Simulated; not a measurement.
## Equilibrium lattice constant a of ZnS (P3m1, No. 156, 40 atoms in the cell; start mp-557062; a measured phase of this formula has another space group) at several levels of theory

No measured value is used here.

Q: Put these levels in order of the equilibrium lattice constant a that they give for ZnS (P3m1, No. 156, 40 atoms in the cell; start mp-557062; a measured phase of this formula has another space group), smallest first: PBE, PBEsol, r²SCAN.

A: PBEsol (3.786 Å), r²SCAN (3.809 Å), PBE (3.848 Å)

PBE: the relaxation could not lower the start's symmetry, so the cell can be a saddle point above a distorted one. Cutoffs differ between the levels. The program's density-functional and Hartree–Fock values are scalar-relativistic unless marked +SOC, with PAW data made under PBE.

A start named mp-… is a Materials Project structure, which need not be a measured phase.
